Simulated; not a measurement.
A structure of silicon (0 0 1) on Si0.75Ge0.25, ordered (0 0 1) (film strained to the substrate, started from cuts of the bulks and a machine-learned relaxation) off equilibrium:

```xyz
46
Lattice="5.5326 0.0000 0.0356 0.0000 5.5328 0.0007 -0.7082 2.7700 32.1996" Properties=species:S:1:pos:R:3 pbc="T T T"
Ge     0.1311     5.5392     4.7964
Si     2.9011     2.7745     4.8205
Si     4.4000     1.3920     0.6673
Si     1.5949     4.1326     0.6510
Ge     2.9731     5.5375     2.0592
Si     0.2019     2.7685     2.0233
Si     1.5510     1.4199     3.4276
Si     4.3224     4.0946     3.4435
Ge     0.0291     5.5485    10.3494
Si     2.7957     2.7831    10.3685
Si     4.2556     1.4180     6.2168
Si     1.4871     4.1189     6.1910
Ge     2.8359     5.5470     7.5929
Si     0.0742     2.7826     7.5698
Si     1.4326     1.4403     8.9751
Si     4.1984     4.1158     8.9913
Si     4.1439     1.4215    11.7654
Si     1.4046     4.1261    11.7532
Ge     2.7625     5.5441    13.1835
Si    -0.0169     2.7875    13.1075
Si     1.3471     1.4443    14.4462
Si     4.1901     4.1641    14.4885
Si    -0.2554     5.5247    17.9714
Si     2.5025     2.7501    17.9811
Si     1.2475     6.7893    16.7092
Si     3.8428     4.2017    16.7368
Si     2.4814     5.5278    20.6945
Si    -0.2866     2.7623    20.6801
Si     3.8841     6.9125    19.3463
Si     1.1114     4.1344    19.3292
Si    -0.3223     5.5315    23.3840
Si     2.4434     2.7652    23.4015
Si     1.0810     6.9082    22.0383
Si     3.8460     4.1433    22.0560
Si     2.4016     5.5350    26.1088
Si    -0.3649     2.7688    26.0908
Si     3.8069     6.9124    24.7646
Si     1.0404     4.1457    24.7466
Si    -0.4121     5.5398    28.7956
Si     2.3535     2.7737    28.8089
Si     0.9965     6.9135    27.4525
Si     3.7638     4.1477    27.4705
Si     2.3092     5.5388    31.5145
Si    -0.4577     2.7743    31.4879
Si     3.7135     6.9165    30.1718
Si     0.9564     4.1464    30.1530
```

These are PBE (plane waves to 420 eV, PAW) values and carry that method's errors. No spin–orbit coupling; the runs are not spin-polarised. Its k-point mesh 4×4×1, Fermi–Dirac width 0.05 eV.

Problem. What forces act on the atoms (eV/Å, in the order given), and what is the pressure?

Solution. 
```csv
atom,Fx,Fy,Fz
Ge1,0.015,0.050,0.005
Si2,0.014,0.001,0.063
Si3,-0.025,-0.007,0.070
Si4,-0.061,0.036,0.071
Ge5,-0.045,0.007,-0.045
Si6,0.020,0.022,0.036
Si7,0.032,-0.085,-0.039
Si8,-0.055,0.068,-0.029
Ge9,0.039,0.004,0.036
Si10,0.010,-0.011,0.001
Si11,-0.017,-0.072,-0.014
Si12,0.018,0.020,0.045
Ge13,0.027,0.025,0.077
Si14,0.026,0.011,0.035
Si15,0.008,-0.158,-0.078
Si16,0.014,0.114,-0.071
Si17,-0.010,-0.054,-0.158
Si18,-0.004,0.114,-0.193
Ge19,0.000,0.009,-0.058
Si20,0.036,-0.076,0.185
Si21,-0.097,-0.100,-0.149
Si22,0.040,0.107,-0.175
Si23,-0.028,-0.011,-0.004
Si24,0.034,-0.012,0.011
Si25,0.516,-0.493,0.003
Si26,-0.515,0.511,-0.030
Si27,-0.004,0.000,-0.064
Si28,-0.011,-0.005,0.031
Si29,0.013,0.020,0.227
Si30,0.013,0.023,0.213
Si31,-0.018,0.017,-0.011
Si32,-0.010,0.015,-0.014
Si33,-0.011,0.000,0.030
Si34,0.007,-0.011,0.043
Si35,0.003,0.015,-0.009
Si36,0.000,0.015,-0.014
Si37,-0.001,-0.017,-0.012
Si38,-0.004,-0.029,-0.011
Si39,0.037,-0.018,0.021
Si40,0.044,-0.029,-0.015
Si41,-0.016,-0.008,-0.020
Si42,-0.009,-0.013,-0.021
Si43,0.020,-0.003,0.044
Si44,0.046,-0.032,0.035
Si45,-0.041,0.027,-0.028
Si46,-0.049,0.015,-0.019
```

Pressure: -0.82 GPa.
